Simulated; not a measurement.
Take Ge₂Sb₂Te₅ in the Petrov stacking (layers Te–Ge–Te–Sb–Te–Sb–Te–Ge–Te, with Ge nearest the van der Waals gaps; space group P-3m1, No. 164; a = 4.214 Å, c = 17.690 Å) as the base. This is a model stacking; the Kooi order, with Sb and Ge swapped, has the same space group.

The values are results of r2SCAN+rVV10/PAW, scalar-relativistic without spin-orbit coupling, earlier PAW set, not measurements.

Base values:

```
Quantity                         Value
-----------------------------  -------
In-plane lattice parameter a   4.214 Å
Shortest interatomic distance  2.808 Å
```

Now apply this change: a free-standing slab of 1 layer (9 atoms, 9 a layer) is cut normal to the stacking axis, with 15 Å of vacuum and the in-plane cell relaxed.

Q: What happens to the thickness between the outermost nuclei?

A: The thickness between the outermost nuclei comes out as 14.76 Å.

Q: What happens to the in-plane lattice parameter a?

A: The in-plane lattice parameter a shrinks by 0.020 Å (4.214 Å → 4.194 Å).

Q: Predict the new excess energy per area of both faces.

A: The excess energy per area of both faces (slab less bulk energy over the cell's area: twice a surface energy) is 0.3 J/m² (uncertain by up to 0.09 J/m²).

Q: What does the calculation give for the shortest interatomic distance after the change?

A: The shortest interatomic distance shrinks by 0.008 Å, from 2.808 Å to 2.800 Å.

The excess energy carries the mismatch between the slab's and the bulk's meshes. No phonon test of stability was made. All final runs are without spin polarisation.
